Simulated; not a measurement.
# Formation enthalpy of antifluorite Li₂Se: levels of theory against measurement

Reference value: -1.45 eV/atom (measured, 298 K, no zero-point or thermal correction; as tabulated in Zhang et al. (2018), doi:10.1038/s41524-018-0065-z).

**Question.** Which of these levels comes closest to the reference?
(A) rVV10
(B) PBE0
(C) PBE
(D) LDA

**Answer.** B, PBE0

```csv
level (code),value (eV/atom),difference (eV/atom)
LDA,-1.309,+0.141
PBE,-1.271,+0.179
rVV10,-1.295,+0.155
PBE0,-1.405,+0.045
```

Of the ranked levels PBE0 (+0.045 eV/atom) comes nearest. Farthest off among them: PBE (+0.179 eV/atom). Of the ranked levels only PBE0 lands within 0.1 eV/atom. All 4 levels lie above the reference.

The measured value isn't corrected to a static lattice, so vibrations enter the comparison.  Each level is taken at its own relaxed cell. The program's density-functional and Hartree–Fock values are scalar-relativistic unless marked +SOC, with PAW data made under PBE.

Differences are worked out from the printed values.
